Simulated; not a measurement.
# Pressure series in PbTiO3

Take PbTiO3 (space group P4mm, No. 99; a = 3.839 Å, c = 4.781 Å) as the base.

Cell and atoms are relaxed at each pressure.

Computed with PBE/PAW, no spin-orbit coupling.

Computed cases, in order: pressure −2 GPa; pressure −1 GPa; 0 GPa (base); pressure 1.8 GPa; pressure 4.2 GPa; pressure 9 GPa; pressure 18 GPa; pressure 30 GPa; pressure 45 GPa; pressure 60 GPa.

**Question.** Between which two neighbouring cases does the gap turn between direct and indirect?

**Answer.** Between pressure 18 GPa (1.56 eV, indirect, X → Z) and pressure 30 GPa (1.44 eV, direct at Z). The whole series: pressure −2 GPa: 2.08 eV, indirect, X → Z; pressure −1 GPa: 2.02 eV, indirect, X → Z; 0 GPa (base): 1.97 eV, indirect, X → Z; pressure 1.8 GPa: 1.89 eV, indirect, X → Z; pressure 4.2 GPa: 1.77 eV, indirect, X → Z; pressure 9 GPa: 1.67 eV, indirect, X → Z; pressure 18 GPa: 1.56 eV, indirect, X → Z; pressure 30 GPa: 1.44 eV, direct at Z; pressure 45 GPa: 1.31 eV, direct at X; pressure 60 GPa: 1.19 eV, direct at X.

From pressure 9 GPa on, the axis ratios lie over 15 % from the base's, so the cell there is far from its starting form. At 45 and 60 GPa it has become cubic (Pm-3m), where X and Z are equivalent, so the change of label from Z to X there is no move of the band edges. Spin-orbit coupling, missing from the scalar runs, can matter with Pb. Load acts through the strain it causes; cell and atoms are relaxed under it. Stability against distortions was not tested. No other phases were tried under pressure. The final runs are not spin-polarised.
